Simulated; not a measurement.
Consider Ga2O3 (space group C2/m, No. 12).

```yaml
crystal:
  lattice:
    - [6.22762, -1.54173, 0.00000]
    - [6.22762, 1.54173, 0.00000]
    - [-1.39233, 0.00000, 5.71032]
  atoms:
    - { symbol: Ga, position: [0.08991, 0.08991, 0.79470] }
    - { symbol: Ga, position: [0.91009, 0.91009, 0.20530] }
    - { symbol: Ga, position: [0.65850, 0.65850, 0.31416] }
    - { symbol: Ga, position: [0.34150, 0.34150, 0.68584] }
    - { symbol: O, position: [0.16349, 0.16349, 0.10919] }
    - { symbol: O, position: [0.83651, 0.83651, 0.89081] }
    - { symbol: O, position: [0.17371, 0.17371, 0.56436] }
    - { symbol: O, position: [0.82629, 0.82629, 0.43564] }
    - { symbol: O, position: [0.49603, 0.49603, 0.25671] }
    - { symbol: O, position: [0.50397, 0.50397, 0.74329] }
```

Cartesian axes are those of the cell as printed.

All numbers come from an electronic-structure code, PBE, PAW, cutoff 420 eV, no spin-orbit coupling.

The change: a pure shear with ε_xy = ε_yx = -0.0087, atoms relaxed at fixed cell.

Predict the stress tensor and what it implies for the stiffness.

Stress of the strained cell less that of the base (GPa, compression positive):
```
   0.01    1.55   -0.01
   1.55   -0.01    0.27
  -0.01    0.27    0.03
```

Then −Δσ/γ with γ = 2ε = -0.0174 gives relaxed-ion elastic constants: C66 ≈ 89 GPa.

Whether these cells are dynamically stable was not tested.
